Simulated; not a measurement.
Surface energy of the (20-23) surface of hcp Re in its 1x1 cell, outermost plane spacing 0.16 Å in the ideal cut, worked from total energies, which count from the potentials' own zero.

Method: PBE (plane waves to 420 eV, PAW).

Slab: 24 atoms, 10.5 Å thick at the start (thin: gaps and levels are the slab's own); k 14x4x1, smearing 0.1 eV, dipole-corrected; all atoms relaxed; held to the part of the start's symmetry that mesh and held atoms allow; no spin, no spin-orbit, no U.

| quantity | value |
|---|---|
| slab, Re24 | -260820.2124 eV |
| bulk cell, Re2, on the slab's in-plane mesh | -21736.1525 eV |
| area of one face | 31.930 Å² |

Problem. What surface energy follows, as the mean over the slab's two faces?

Solution. the slab holds N = 12 bulk cells, so E(slab) − N·E(bulk) = 13.618 eV. Divided by 2A = 63.86 Å² this is 213.2 meV/Å², and with 1 eV/Å² = 16.02 J/m², γ = 3.42 J/m².
